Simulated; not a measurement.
Defect: interstitial Na in amorphous Si20P2O45 (a melt-quenched model of 67 atoms), charge state +1. The step: a concerted move, in which Na travels most (a rearrangement that moves the defect's centre by under 1 Å); the atom moves 0.79 Å along (-0.01, -0.04, 0.07) of the unit cell; the moving atom starts with neighbours O at 2.14, O at 2.45, O at 2.56 Å and ends with O at 2.10, O at 2.36, O at 2.59, O at 2.63, O at 2.65 Å. DFT values are from the program (plane-wave PAW, 420 eV unless said) in a cell of 67 host sites, spin-restricted, static, with no finite-size correction. The charge state is imposed; whether it is stable for some Fermi level was not computed. Sites that were not tried may lie lower. The start lies 0.063 eV above the lowest site run (PBE). For the PBE band: the saddle point's order was not checked.

| Level | Forward barrier (eV) | Cost of the band or of the saddle's single point |
|---|---|---|
| PBE, the Γ point alone, band relaxed | 0.04 | around 16 core-minutes (rough) |
| PBE, a 2×2×2 k-point mesh shifted by half a step, same geometries | 0.04 | around 90 core-seconds (rough) |
| r2SCAN at 500 eV, the Γ point alone, same geometries | [?] | roughly 50 core-seconds |

### Question
Some entries are withheld; supply them.

### Answer

- r2SCAN at 500 eV, the Γ point alone, same geometries, Forward barrier (eV): -0.01. The negative sign means that r2SCAN puts the PBE saddle geometry slightly below the PBE start, so this is an energy difference between fixed geometries and not a true r2SCAN barrier, which would need the band relaxed at that level.

The program is a first-principles code.
